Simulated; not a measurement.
Start of a relaxation of ZnO-ML on TiS2 (TiS2 octahedral (1T); facing O atop S, held by symmetry; ZnO-ML a predicted or substrate-bound sheet, here free; layers strained to one cell):

```yaml
crystal:
  lattice:
    - [3.37198, 0.00000, 0.00000]
    - [-1.68599, 2.92022, 0.00000]
    - [0.00000, 0.00000, 24.21000]
  atoms:
    - { symbol: S, position: [0.66667, 0.33333, 0.37175] }
    - { symbol: Ti, position: [0.00000, 0.00000, 0.43081] }
    - { symbol: S, position: [0.33333, 0.66667, 0.48988] }
    - { symbol: Zn, position: [0.00000, 0.00000, 0.62825] }
    - { symbol: O, position: [0.33333, 0.66667, 0.62825] }
```

The numbers are results of PBE (plane waves to 420 eV, PAW), not measurements. No spin–orbit coupling; the runs are not spin-polarised. Its k-point mesh 15×15×1, Fermi–Dirac width 0.05 eV. A dipole correction is on.

Without a dispersion term the force test is met over a range of spacings. Held fixed: the whole cell; free forces relaxed under 0.012 eV/Å.

Question: What does it relax into, and how much energy is released?

Answer: The energy falls by 0.015 eV, and the end has space group P3m1, which the start had and the run cannot lower; the largest move of an atom within the cell is 0.384 Å (O5).

```yaml
crystal:
  lattice:
    - [3.37198, 0.00000, 0.00000]
    - [-1.68599, 2.92022, 0.00000]
    - [0.00000, 0.00000, 24.21000]
  atoms:
    - { symbol: S, position: [0.66667, 0.33333, 0.36104] }
    - { symbol: Ti, position: [0.00000, 0.00000, 0.42036] }
    - { symbol: S, position: [0.33333, 0.66667, 0.47979] }
    - { symbol: Zn, position: [0.00000, 0.00000, 0.64367] }
    - { symbol: O, position: [0.33333, 0.66667, 0.64409] }
```
